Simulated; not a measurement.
# A computed series for LiNbO3: pressure series

Consider LiNbO3 in its paraelectric high-temperature structure (space group R-3c, No. 167), held here by symmetry. At room temperature LiNbO3 is ferroelectric, in the polar space group R3c, which was not computed.

```yaml
crystal:
  lattice:
    - [2.59234, 1.49669, 4.56299]
    - [-2.59234, 1.49669, 4.56299]
    - [0.00000, -2.99338, 4.56299]
  atoms:
    - { symbol: Li, position: [0.75000, 0.75000, 0.75000] }
    - { symbol: Li, position: [0.25000, 0.25000, 0.25000] }
    - { symbol: Nb, position: [0.00000, 0.00000, 0.00000] }
    - { symbol: Nb, position: [0.50000, 0.50000, 0.50000] }
    - { symbol: O, position: [0.62848, 0.87152, 0.25000] }
    - { symbol: O, position: [0.37152, 0.12848, 0.75000] }
    - { symbol: O, position: [0.25000, 0.62848, 0.87152] }
    - { symbol: O, position: [0.75000, 0.37152, 0.12848] }
    - { symbol: O, position: [0.87152, 0.25000, 0.62848] }
    - { symbol: O, position: [0.12848, 0.75000, 0.37152] }
```

Cell and atoms are relaxed at each pressure.

Computed with an electronic-structure code, r2SCAN, PAW, cutoff 500 eV, spin-orbit coupling left out.

Notes on the quantities. enthalpy: H = E + PV relative to the base's energy.

```csv
change,shortest interatomic distance,gap character,density,enthalpy,band gap
base,1.962 Å,"indirect, Γ–S₀ (43 % along) → F",4.62 g/cm³,–,2.97 eV
pressure −2 GPa,1.983 Å,"indirect, Γ–S₀ (43 % along) → F",4.56 g/cm³,-0.13 eV/atom,2.93 eV
pressure −1 GPa,1.973 Å,"indirect, Γ–S₀ (43 % along) → F",4.59 g/cm³,-0.07 eV/atom,2.95 eV
pressure 0.3 GPa,1.960 Å,"indirect, Γ–S₀ (43 % along) → F",4.63 g/cm³,+0.02 eV/atom,2.98 eV
pressure 0.7 GPa,1.956 Å,"indirect, Γ–S₀ (43 % along) → F",4.64 g/cm³,+0.05 eV/atom,2.99 eV
pressure 1.5 GPa,1.948 Å,"indirect, Γ–S₀ (43 % along) → F",4.66 g/cm³,+0.10 eV/atom,3.01 eV
pressure 3 GPa,1.934 Å,–,4.71 g/cm³,+0.20 eV/atom,3.04 eV
pressure 5 GPa,1.918 Å,–,4.76 g/cm³,+0.33 eV/atom,3.08 eV
pressure 7.5 GPa,1.899 Å,"indirect, Γ → F",4.82 g/cm³,+0.49 eV/atom,3.11 eV
pressure 10 GPa,1.882 Å,"indirect, Γ → F",4.88 g/cm³,+0.64 eV/atom,3.13 eV
```

Load acts through the strain it causes; cell and atoms are relaxed under it. Stability against distortions was not tested. Competing high-pressure phases were not computed.
